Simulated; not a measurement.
Functionals compared on OH on the 1x1 (111) surface of fcc Pt, one in a 2x2 cell, started at the site 'hollow Pt-Pt-Pt over Pt at depth 4.6 Å', in the program (plane waves, PAW). The structure was relaxed with PBE; the other rows are single points on it, each with its references at the same level. Cutoff 420 eV (500 eV for r2SCAN).

Slab: 18 atoms, 6.9 Å thick at the start under the adsorbate (thin: gaps and levels are the slab's own); k 6x6x1, smearing 0.1 eV, dipole-corrected; 8 atoms held, the rest relaxed; no symmetry held; no spin, no spin-orbit, no U, no dispersion correction. At the end it is bonded to 2 Pt. In PBE it is, or lies within 0.03 eV of, the lowest of the starts that converged. These notes are the PBE run's. Adsorption energies are against H2O(g) − ½ H2(g). A negative adsorption energy means that the adsorbate is more stable on the surface than in its reference.

```csv
functional,adsorption energy (eV),work function of the top face (eV),change of the work function (eV),rough cost of the single point
PBE,0.95,5.08,-0.60,–
RPBE,1.15,4.94,-0.58,around 4 core-minutes (rough)
r2SCAN,…,…,…,very roughly 7 core-minutes
```

Question: What belongs in the gaps?

Answer: 
- r2SCAN, adsorption energy (eV): 0.75
- r2SCAN, work function of the top face (eV): 5.18
- r2SCAN, change of the work function (eV): -0.57

The program is a first-principles code.
